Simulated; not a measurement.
Given:

```xyz
2
Lattice="0.0000 2.1899 2.1318 2.1899 0.0000 2.1318 2.1899 2.1899 0.0000" Properties=species:S:1:pos:R:3 pbc="T T T"
C      3.2848     3.2848     3.1977
Si     0.0000     0.0000     0.0000
```

No spin polarisation.

The values are results of an electronic-structure code, PBE, PAW, cutoff 420 eV, no SOC, earlier PAW set, not measurements. Γ-centred 13×13×13 mesh, Fermi–Dirac width 0.05 eV.

**Question.** Estimate the gap character.

**Answer.** Indirect, Γ → M.

**Question.** What is the computed pressure (mean of the normal stresses, compression positive)?

**Answer.** 5.97 GPa.

**Question.** What is the computed valence-band top at Γ (three highest levels, from the VBM)?

**Answer.** 0.00, -0.18, -0.18 eV.

The cells carry an imposed strain or load. No phonon test of stability was made. The cell was made from SiC in the zinc blende structure (space group F-43m, No. 216) by this change: uniaxial strain ε_zz = −2.65 %.
